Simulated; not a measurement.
CdS under load (space group P6_3mc), PBEsol with spin-orbit coupling, rigid bands. Condition of this run: biaxial stress xx = yy = -2 GPa (compression positive) (the target of the relaxation). Band gap 1.03 eV, N_c = 1.08e18 cm⁻³ and N_v = 2.65e19 cm⁻³ at 300 K, conductivity masses along y (a = (4.21, 0.00, 0.00) Å; b = (-2.11, 3.65, 0.00) Å; c = (0.00, 0.00, 6.57) Å) of 0.131 mₑ (electrons) and 1.56 mₑ (holes). Take k_BT = 0.02585 eV.

What thermal injection velocity √(2k_BT/πm) limits a ballistic channel along the direction named?

1.49e7 cm/s for electrons and 4.31e6 cm/s for holes, a ratio of √(m_h/m_e) = 3.45, for dilute carriers.

A film of it is 8 nm thick, with its normal along the direction named. Estimate the confinement energies in an infinite well.

ħ²π²/(2m t²) = 0.376 eV·nm²/(m/mₑ × t²) gives 44.9 meV for electrons and 3.77 meV for holes, so the gap would widen to about 1.08 eV. Finite barriers and nonparabolic bands lower this, and with several valleys or bands the heaviest mass along the normal sets the lowest level, not this average.

Find the intrinsic carrier density and the intrinsic Fermi level.

n_i = √(N_c N_v) exp(−E_g/2k_BT) = 5.35e18 × exp(−19.92) = 1.2e10 cm⁻³. The level lies (k_BT/2) ln(N_v/N_c) = 41 meV from mid-gap (positive towards the conduction band). Each 0.1 eV added to the gap lowers n_i by a factor of 6.9.

Rigid bands with the computed gap; masses take one relaxation time for all states.
